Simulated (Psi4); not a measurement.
Psi4 1.11, B3LYP/def2-svp: Sr(k2OAc)(Cp) (CC1[O][Sr+]<-[O]=1.c1cc[cH-]c1), 18 atoms. The geometry is a generated start, not checked to be a minimum at this level.

```
Quantity                                             Result
--------------------------  -------------------------------
task                                                 energy
method                                                b3lyp
basis                                              def2-svp
memory                                                 3 GB
maxiter                                                 100
keys of the molecule block                      symmetry c1
scf_type                                       df (default)
e_convergence                               1e-06 (default)
d_convergence                               1e-06 (default)
dft_radial_points                              75 (default)
dft_spherical_points                          302 (default)
effective core potentials   those of the basis set, past Kr
basis functions                                         189
grid points                                          377846
```

```xyz
18

Sr     0.0789    -2.2366     0.3463
C      2.7781     0.7006     0.6067
C      1.8733    -0.5177     0.5468
O      1.2743    -0.8598     1.5827
O      1.7883    -1.1395    -0.5282
H      2.7183     1.2361    -0.3344
H      2.4832     1.3322     1.4385
H      3.7984     0.3583     0.7535
C     -2.1797    -0.8896     0.0507
C     -1.7210    -0.7146    -1.3250
C     -1.1290     0.5197    -1.4122
C     -1.1927     1.1412    -0.1439
C     -1.8499     0.3053     0.7332
H     -3.0337    -1.5108     0.3067
H     -2.0085    -1.3571    -2.1493
H     -0.7134     0.9633    -2.3028
H     -0.8515     2.1406     0.0736
H     -2.1132     0.5285     1.7572
```

With the defaults (diis = true, scf_initial_accelerator = adiis, damping_percentage = 0, soscf = false, soscf_start_convergence = 0.01, diis_start = 1, guess = auto, which took SAD, diis_max_vecs = 10) it converges in 11 SCF iterations. One run each on 2 threads, with these changes:
- diis = false, scf_initial_accelerator = none, damping_percentage = 60
- diis_start = 4
- guess = gwh
- diis_max_vecs = 3
- soscf = true
- damping_percentage = 20
- soscf = true, soscf_start_convergence = 0.001
- soscf = true, soscf_start_convergence = 0.1
- diis_max_vecs = 6

Question: Name the settings that don't reach the solution of the defaults.

Answer: No convergence: diis = false, scf_initial_accelerator = none, damping_percentage = 60 (the run ends without SCF convergence in 100 iterations). The rest reach the solution of the defaults.

```tsv
setting	SCF iterations	JK calls	end
soscf = true	7	23	same solution
soscf = true, soscf_start_convergence = 0.001	8	19	same solution
soscf = true, soscf_start_convergence = 0.1	8	34	same solution
the defaults	11	12	same solution
diis_max_vecs = 6	12	13	same solution
guess = gwh	16	16	same solution
diis_max_vecs = 3	17	18	same solution
damping_percentage = 20	20	21	same solution
diis_start = 4	20	21	same solution
diis = false, scf_initial_accelerator = none, damping_percentage = 60	100	101	no convergence
```

An SOSCF iteration holds several JK calls; a Hückel guess adds calls on atoms. 1 further run of the study ended by our limits or in an error and is left out.
